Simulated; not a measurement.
```
CELL_PARAMETERS angstrom
      2.71859     0.00000     0.00000
     -1.35929     2.35437     0.00000
      0.00000     0.00000    33.07873
ATOMIC_POSITIONS crystal
  Rh 0.00000 0.00000 0.00013
  Rh 0.66667 0.33333 0.06667
  Rh 0.33333 0.66667 0.13321
  Rh 0.66667 0.33333 0.20006
  Rh 0.33333 0.66667 0.26661
  Rh 0.66667 0.33333 0.33346
  Rh 0.33333 0.66667 0.40000
  Rh 0.00000 0.00000 0.46654
  Rh 0.33333 0.66667 0.53339
  Rh 0.00000 0.00000 0.59994
  Rh 0.33333 0.66667 0.66679
  Rh 0.00000 0.00000 0.73333
  Rh 0.66667 0.33333 0.79987
  Rh 0.00000 0.00000 0.86672
  Rh 0.66667 0.33333 0.93328
```

All values below come from PBE (plane waves to 420 eV, PAW). No spin–orbit coupling. Its k-point mesh 27×27×3, Fermi–Dirac width 0.1 eV.

Q: Which polytype is this, and how does it compare with the cubic form?

A: Rh 15R (hchhh), stacking ACBCBCBABABACAC, hexagonality 80 %, space group R-3m (a stacking that need not occur in nature); +32 meV/atom against 3C, layer spacing over a = 0.8112 (ideal 0.8165).
